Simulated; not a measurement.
The parent structure is Sr3BiN in the anti-perovskite structure (space group Pm-3m, No. 221; a = 5.2241 Å; a cell from a computed database, its experimental status unchecked). Axes: x, y, z lie along the cube axes.

Level of theory: r2SCAN (PAW, without spin-orbit coupling), earlier PAW set.

One thing is altered: a pure shear with ε_xz = ε_zx = 0.0045, atoms relaxed at fixed cell.

Q: Predict the stress tensor and what it implies for the stiffness.

A: Stress of the strained cell less that of the base (GPa, compression positive):
```
   0.00    0.00   -0.36
   0.00    0.00    0.00
  -0.36    0.00    0.00
```

Then −Δσ/γ with γ = 2ε = 0.0090 gives relaxed-ion elastic constants: C55 ≈ 40 GPa.

Whether these cells are dynamically stable was not tested.
